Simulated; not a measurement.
# A computed series for LaAlO3: response to strain

Base system: LaAlO₃ (space group R-3c, No. 167).

```
LaAlO3
1.0
    2.67643     1.54524     4.34934
   -2.67643     1.54524     4.34934
    0.00000    -3.09047     4.34934
La Al O
2 2 6
Direct
  0.25000   0.25000   0.25000
  0.75000   0.75000   0.75000
  0.00000   0.00000   0.00000
  0.50000   0.50000   0.50000
  0.78580   0.71420   0.25000
  0.25000   0.78580   0.71420
  0.71420   0.25000   0.78580
  0.21420   0.28580   0.75000
  0.75000   0.21420   0.28580
  0.28580   0.75000   0.21420
```

Cartesian axes are those of the cell as printed.

Strains are applied to the cell and any free atomic positions relax; under biaxial strain the out-of-plane vector relaxes too.

Computed with PBEsol, no spin-orbit coupling, earlier PAW set.

Notes on the quantities. pressure: mean of the normal stresses, compression positive; energy relative to the base: free energy F.

| case | pressure | band gap | energy relative to the base |
|---|---|---|---|
| base | 0.00 GPa | 3.94 eV | 0 meV/atom |
| biaxial strain −0.81 %, plane normal [001], relaxed out of plane | 2.43 GPa | 3.88 eV | +2.0 meV/atom |
| biaxial strain +2.65 %, plane normal [001], relaxed out of plane | -7.03 GPa | 3.93 eV | +20 meV/atom |
| isotropic strain −3.97 % | ? | ? | ? |
| isotropic strain +0.34 % | -1.94 GPa | 3.95 eV | +0.7 meV/atom |
| isotropic strain +1.09 % | -5.91 GPa | 3.98 eV | +6.8 meV/atom |
| uniaxial strain ε_xx = +2.33 % | -4.23 GPa | 3.71 eV | +6.1 meV/atom |

Problem. Fill in the withheld entries from the trend.

Solution. 
- isotropic strain −3.97 %, pressure: 30.80 GPa
- isotropic strain −3.97 %, band gap: 3.59 eV
- isotropic strain −3.97 %, energy relative to the base: +107 meV/atom

Whether these cells are dynamically stable was not tested.
